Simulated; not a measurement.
Base system: TiPbO$_{3}$ in the cubic perovskite structure (space group Pm-3m, No. 221; a = 3.966 Å).

Method: PBE, without spin-orbit coupling.

One change was made to it. Results:

```tsv
quantity	base	after
density	8.06 g/cm³	9.75 g/cm³
band gap	1.66 eV	1.27 eV
width of the top valence band	1.20 eV	1.88 eV
gap character	indirect, X → Γ	direct at X
```

Q: What was done to the base?
(A) P = −2 GPa
(B) P = 30 GPa
(C) P = 50 GPa
(D) P = 3 GPa

A: C, P = 50 GPa. For comparison, the band gap in the other runs: P = −2 GPa gives 1.67 eV; P = 30 GPa gives 1.44 eV; P = 3 GPa gives 1.64 eV.

With Pb present, leaving out spin-orbit coupling can shift gaps and masses markedly. Relaxations keep the symmetry of their start, so a distortion to a lower symmetry or another phase is not found. The cell may lie outside the range where this phase exists. Run without spin polarisation: TiPbO3.
